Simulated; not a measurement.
The reference is MgF$_{2}$ in the rutile structure (space group P4_2/mnm, No. 136; a = 4.698 Å, c = 3.093 Å). Axes: x, y, z lie along a, b, c of the conventional cell.

Level of theory: PBE, scalar-relativistic without spin-orbit coupling.

Strains are applied to the cell and any free atomic positions relax; under biaxial strain the out-of-plane vector relaxes too; under stress the whole cell relaxes.

One change was made to it. Results:

The band gap rises by 0.04 eV to 6.87 eV; the shortest interatomic distance decreases by 0.010 Å to 2.007 Å.

Task: Which of these changes matches the shifts?
A) uniaxial stress, 0.5 GPa compression along z
B) isotropic strain −5.62 %
C) tensor shear ε_yz = +0.47 %
D) biaxial strain −0.51 %, plane normal [001], relaxed out of plane
E) isotropic strain −3.51 %

Result: D, biaxial strain −0.51 %, plane normal [001], relaxed out of plane. For comparison, the shortest interatomic distance in the other runs: isotropic strain −3.51 % gives 1.934 Å; tensor shear ε_yz = +0.47 % gives 2.017 Å; uniaxial stress, 0.5 GPa compression along z gives 2.018 Å; isotropic strain −5.62 % gives 1.886 Å.

Beyond what the load breaks, stability against distortions was not tested.
